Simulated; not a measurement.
A periodic model of alpha cristobalite, Si vacancy: The frame is taken from a snapshot of dynamics held at 550 K (mean kinetic temperature of the stretch 541 K), run with the CHGNet potential and a short-range wall. The name is that of the starting crystal, which the dynamics can distort; the cell is held at a set size, which can lie a per cent or two off the relaxed lattice, and any defect was built in by hand and is neutral. The stretch lasted under a few ps.

```
CELL_PARAMETERS angstrom
     10.07200     0.00000     0.00000
      0.00000    10.07200     0.00000
      0.00000     0.00000     7.03309
ATOMIC_POSITIONS crystal
  Si 0.37777 0.10934 0.73424
  Si 0.08800 0.41797 0.22589
  Si 0.33329 0.37591 0.50165
  Si 0.13480 0.14551 0.99849
  O  0.28748 0.13539 0.92609
  O  0.36413 0.22655 0.59096
  O  0.18995 0.37926 0.41192
  O  0.35141 0.47136 0.68079
  O  0.11132 0.05095 0.18618
  O  0.02599 0.09281 0.85262
  O  0.11923 0.29872 0.07359
  O  0.43772 0.40970 0.34629
  Si 0.39924 0.61422 0.74860
  Si 0.11772 0.89390 0.23300
  Si 0.37203 0.86613 0.48095
  O  0.33811 0.69994 0.92574
  O  0.39383 0.71725 0.57210
  O  0.25522 0.84677 0.32059
  O  0.32401 0.96900 0.64496
  O  0.09954 0.58331 0.18787
  O  0.04887 0.54568 0.90067
  O  0.08251 0.79645 0.05187
  O  0.50816 0.92707 0.38208
  Si 0.88360 0.09612 0.73864
  Si 0.59350 0.37939 0.25483
  Si 0.84285 0.36384 0.49821
  Si 0.63663 0.13978 0.97921
  O  0.78967 0.16289 0.90116
  O  0.87913 0.22001 0.58768
  O  0.68693 0.33899 0.42635
  O  0.84772 0.47352 0.65848
  O  0.67401 0.01620 0.12262
  O  0.53425 0.10092 0.80159
  O  0.57364 0.25967 0.09186
  O  0.94604 0.38910 0.32463
  Si 0.90819 0.59355 0.78810
  Si 0.63672 0.88531 0.25716
  Si 0.88191 0.84111 0.52866
  Si 0.64057 0.63134 0.00380
  O  0.79772 0.64810 0.92837
  O  0.93506 0.70776 0.63041
  O  0.76031 0.83166 0.38117
  O  0.83245 0.96107 0.65821
  O  0.64143 0.51721 0.17850
  O  0.56301 0.57754 0.81211
  O  0.59441 0.76582 0.09868
  O  0.00903 0.88600 0.40157
```

The numbers are results of PBE, scalar-relativistic without spin-orbit coupling (plane waves to 420 eV, PAW), not measurements. Sampling: a 2×2×3 Γ-centred mesh; Fermi-Dirac width 0.01 eV; collinear spin, started from moments on atoms next to the defect (it ended at a net 4.0 μB; no other start was tried, so the spin state can be metastable).

**Question.** What static pressure (without the ions' kinetic part) does the frame have on this sampling and cutoff?

**Answer.** 9.3 kbar

**Question.** What forces act on the atoms?

**Answer.** 
```csv
atom,Fx,Fy,Fz
Si1,0.27,-0.93,1.86
Si2,1.44,-0.94,1.30
Si3,0.12,-2.01,1.22
Si4,0.65,0.50,1.24
O5,-0.09,-0.26,-0.43
O6,-0.55,1.60,-1.70
O7,-1.98,0.78,-1.40
O8,-0.85,0.50,1.00
O9,0.57,0.31,-0.76
O10,-0.44,-0.40,-1.72
O11,-0.49,0.82,-0.21
O12,3.51,-0.07,-2.66
Si13,2.32,0.37,0.33
Si14,-0.90,0.02,1.03
Si15,-0.29,-0.43,-0.43
O16,-0.09,-0.51,0.35
O17,0.19,0.63,-0.74
O18,1.85,-0.03,0.73
O19,0.40,0.12,-0.13
O20,-0.17,-1.13,-0.06
O21,-0.93,-0.35,-0.77
O22,-0.21,0.37,-0.77
O23,-0.57,-0.69,0.54
Si24,0.77,4.07,1.52
Si25,-3.58,-1.16,0.23
Si26,-0.61,-2.12,-0.61
Si27,0.93,-2.14,-1.09
O28,-1.60,0.12,0.29
O29,0.82,-0.84,-0.50
O30,1.71,-0.09,0.83
O31,0.15,0.50,0.91
O32,-0.73,-1.16,1.07
O33,0.43,-0.13,0.79
O34,-0.09,2.27,1.52
O35,-1.11,0.43,-0.31
Si36,0.90,-0.15,0.02
Si37,-0.22,0.26,-2.31
Si38,1.74,-0.48,-1.95
Si39,1.75,-1.77,-0.31
O40,-1.63,0.07,1.41
O41,-0.17,0.58,-0.02
O42,-1.05,-0.74,-0.55
O43,-0.29,-0.63,0.85
O44,0.60,2.14,-2.15
O45,-1.80,1.13,0.67
O46,-0.14,1.71,1.23
O47,-0.56,-0.13,0.65
```
(forces in eV/Å)
